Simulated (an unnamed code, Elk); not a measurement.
An Elk input for a self-consistent single point of HfCo2 (Fd-3m, 6 atoms in the cell) (DFT, PBEsol, all-electron FP-LAPW, Elk's shipped species files, APW+lo basis with extra local orbitals):

```
tasks
  0

xctype
  22

spinpol
  .true.

reducebf
  0.8

rgkmax
  7.5

gmaxvr
  14.0

nxlo
  2

lorbcnd
  .true.

rmtscf
  0.89

lmaxi
  3

nempty
  10

stype
  3

swidth
  0.00367493

scale
  9.103170551

avec
    0.0000000000    0.7071067812    0.7071067812
    0.7071067812    0.0000000000    0.7071067812
    0.7071067812    0.7071067812    0.0000000000

sppath
  './'

atoms
  2   : nspecies
  'Hf.in'   : spfname
  2   : natoms; atposl, bfcmt below
  0.5000000000  0.5000000000  0.5000000000    0.0 0.0 -0.5
  0.7500000000  0.7500000000  0.7500000000    0.0 0.0 -0.5
  'Co.in'   : spfname
  4   : natoms; atposl, bfcmt below
  0.1250000000  0.1250000000  0.1250000000    0.0 0.0 -1.5
  0.6250000000  0.1250000000  0.1250000000    0.0 0.0 -1.5
  0.1250000000  0.1250000000  0.6250000000    0.0 0.0 -1.5
  0.1250000000  0.6250000000  0.1250000000    0.0 0.0 -1.5

ngridk
  7 7 7
```

**Question.** Give the unnamed-code input for the same structure, mesh, smearing and functional.

**Answer.** One input that does it (others would too):

Unnamed-code input:
```yaml
# HfCo2
crystal:
  lattice:
    - [0.000000, 3.406268, 3.406268]
    - [3.406268, 0.000000, 3.406268]
    - [3.406268, 3.406268, 0.000000]
  atoms:
    - { symbol: Hf, position: [0.500000, 0.500000, 0.500000], spin: 1.0 }
    - { symbol: Hf, position: [0.750000, 0.750000, 0.750000], spin: 1.0 }
    - { symbol: Co, position: [0.125000, 0.125000, 0.125000], spin: 3.0 }
    - { symbol: Co, position: [0.625000, 0.125000, 0.125000], spin: 3.0 }
    - { symbol: Co, position: [0.125000, 0.125000, 0.625000], spin: 3.0 }
    - { symbol: Co, position: [0.125000, 0.625000, 0.125000], spin: 3.0 }
kpoints:
  mp_grid: { grid: [7, 7, 7] }
hamiltonian:
  xc: pbesol
  pseudopotentials: { paw: { folder: ./paw }, kind: paw }
magnetization:
  spin_polarized: true
scf:
  occupations: { method: fermi_dirac, width: 0.1 eV }
output:
  forces: true
  eigenvalues: true
  stress: true
```

Basis settings and potentials, where a program has them, do not carry over. This input uses DFT, PBEsol, plane waves, PAW files made with PBE. Both were run: size of the net moment 0.01 μB/atom in Elk and 0.15 in the unnamed code.

On Elk: the starting cell comes from a database of computed structures (which also holds hypothetical and non-ambient phases and stackings), without a prior relaxation at this level. Its lattice was rescaled by a random factor within 2.5 % of one. The starting moments vanished: the run ended non-magnetic, which need not be the lowest state. Values depend on the basis (sphere radii, cutoffs, local orbitals), which need not be converged.

On the unnamed code: the starting cell comes from a database of computed structures (which also holds hypothetical and non-ambient phases and stackings), without a prior relaxation at this level. Its lattice was rescaled by a random factor within 2.5 % of one. The moments shrank to a small part of their start, a low-spin state that need not be the lowest. The program warned that a starting moment was not kept. With a pressure of about -3 GPa the cell is away from its equilibrium volume at this level.
